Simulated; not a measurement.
Structure of amorphous silicon oxynitride (Si24O36N8) (periodic cell):

```xyz
68
Lattice="9.4194 0.2474 0.1839 0.2474 9.7945 0.2595 0.1839 0.2595 9.8626" Properties=species:S:1:pos:R:3 pbc="T T T"
Si     5.5829     7.7215     3.8154
Si     7.8125     7.7445     1.9954
Si     4.9135     3.8640     2.2266
Si     8.9179     0.2723     0.2003
Si     3.1704     6.2012     2.4246
Si     7.4769     5.4414     5.3377
Si     5.1581     3.7621     5.1229
Si     5.9670     0.9648     4.8265
Si     7.0294     1.8969     1.9708
Si     4.8496     8.9096     8.3166
Si     1.1626     5.6388     4.6896
Si     0.4102     2.3311     1.9433
Si     3.4105     1.5371     6.2494
Si     6.7875     8.7470     6.3168
Si     7.8803     4.6227     1.1780
Si     4.1859     4.6494     9.5394
Si     3.3693     1.7655     1.0383
Si     9.2850     8.3737     4.8057
Si     5.5360     9.3970     1.1436
Si     0.6535     1.2696     4.8647
Si     7.0846     4.5639     8.2234
Si     7.9346     1.6647     7.2447
Si     2.6993     8.6476     0.5636
Si     2.9665     4.3911     6.9814
O      1.7887     4.9392     6.0174
O      0.6330     2.2537     3.5630
O      9.6727     9.9230     4.7985
O      4.1120     7.0736     3.4861
O      6.5152     6.5244     4.5217
O      5.6310     4.9669     8.8506
O      1.7916     2.0736     1.1687
O      7.1202     2.9943     7.7556
O      8.2115     8.0005     6.0054
O      4.1821     2.3803     2.3227
O      7.7533     6.1733     1.6155
O      5.9705     9.2500     9.4499
O      2.7919     2.7734     7.1165
O      3.9609     0.3739     7.2422
O      8.5827     0.9555     8.5740
O      2.4136     7.3684     1.5418
O      4.4254     4.6461     6.2769
O      9.1888     2.1297     6.2747
O      6.0936     1.0058     1.0008
O      4.0995     2.9952     9.6800
O      7.4606     5.5540     6.9753
O      2.1889     0.9702     5.3269
O      9.0068     5.4159     4.7503
O      3.0026     5.0787     8.4716
O      8.4209     8.6492     0.7972
O      9.2798     4.0818     1.8198
O      1.1884     7.2523     4.9462
O      1.5216     9.7053    10.0574
O      3.5786     8.2236     9.0854
O      2.0292     5.3947     3.3164
O      8.1804     4.7996     9.4118
O      6.7822     3.9658     5.0948
O      5.7729     7.9664     7.3412
O      4.6860     4.4316     3.7222
O      8.7012     7.9969     3.3363
O      6.8181     1.5202     3.5509
N      6.8934     0.6370     6.3028
N      6.5828     3.5866     1.7635
N      8.6441     1.4937     1.4514
N      6.1729     8.2358     2.2546
N      3.8378     9.8288     1.2181
N      4.7339     2.0973     5.2689
N      5.8064     9.0672     4.8972
N      3.9873     5.0457     1.3146
```

Computed with PBE, scalar-relativistic without spin-orbit coupling (plane waves to 420 eV, PAW).

A CHGNet melt-quench gave the starting glass, which DFT then relaxed. O and N atoms were pushed apart under 1.9 Å during the dynamics, to hinder bonds among them. The hot cell started wider than the set density and was brought back towards it in steps. It is the lowest in DFT energy of 2 quenches. It is a model cell: composition and starting density were chosen by hand, and all elements were melted together. No dispersion term was used. A short ab initio anneal came between quench and relaxation. Its density started from a set value of 2.55 and ended at 2.49 g/cm³. The quench (nominally 91 K/ps over its main leg) was far faster than any real one, so the model tends to hold more defects than a real film. One small periodic cell is one sample of the glass; other quenches scatter about these values. Volume and shape were free in the relaxation.

Neighbours within Si-Si 2.60 Å, Si-O 1.88 Å, Si-N 2.02 Å, O-O 1.58 Å, O-N 1.64 Å, N-N 1.70 Å count as bonded. Two cations that share two anions don't count as bonded, nor two that share one unless they lie closer than Si-Si 2.38 Å.

Task: Give the coordination numbers, mean bond lengths and angles.

Result: 
| Item | Value |
|---|---|
| Mean coordination of Si by anions | 4.00 (24 with 4) |
| Mean coordination of O | 2.00 (36 with 2) |
| Mean coordination of N | 3.00 (8 with 3) |
| Mean Si-O bond | 1.635 Å (spread 0.014 Å, 72 counted) |
| Mean Si-N bond | 1.751 Å (spread 0.016 Å, 24 counted) |
| Bond angle at Si | mean 109.4°, spread 4.8° |
| Bond angle at O | mean 142.4°, spread 16.5° |
| Bond angle at N | mean 119.1°, spread 14.6° |

Task: List the pairs of like atoms that count as bonded by the rules above.

Result: There are none by these rules.
